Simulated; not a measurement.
The reference is TlCl in the CsCl type structure (space group Pm-3m, No. 221; a = 3.769 Å).

Structures relaxed with Kohn–Sham DFT with the PBEsol functional, run with PAW and 420 eV plane waves, no spin-orbit coupling.

Base:

Simulated powder pattern, Cu Kα1, λ = 1.54056 Å (kinematic, ideal powder, no thermal factors, no anomalous dispersion; the 14 strongest lines at most, above 2 %, up to 2θ = 90°):

```csv
2θ (°),I/Imax (%),hkl
23.58,57,(100)
33.60,100,(110)
41.46,19,(111)
48.25,18,(200)
54.38,27,(210)
60.08,38,(211)
70.62,12,(220)
75.63,13,(300)
80.52,17,(310)
85.34,8.0,(311)
```

After one change:

Simulated powder pattern, Cu Kα1, λ = 1.54056 Å (kinematic, ideal powder, no thermal factors, no anomalous dispersion; the 14 strongest lines at most, above 2 %, up to 2θ = 90°):

```csv
2θ (°),I/Imax (%)
23.35,57
33.26,100
41.03,19
47.74,18
53.80,27
59.42,38
69.82,12
74.75,13
79.56,17
84.30,8.0
89.00,4.4
```

**Question.** Name the change that was made.
(A) isotropic strain −3.00 %
(B) isotropic strain −2.50 %
(C) isotropic strain +1.00 %
(D) isotropic strain +1.50 %

**Answer.** C, isotropic strain +1.00 %. Its volume per atom is 27.59 Å³ against 26.77 Å³, and its space group is Pm-3m (No. 221).

Whether these cells are dynamically stable was not tested.
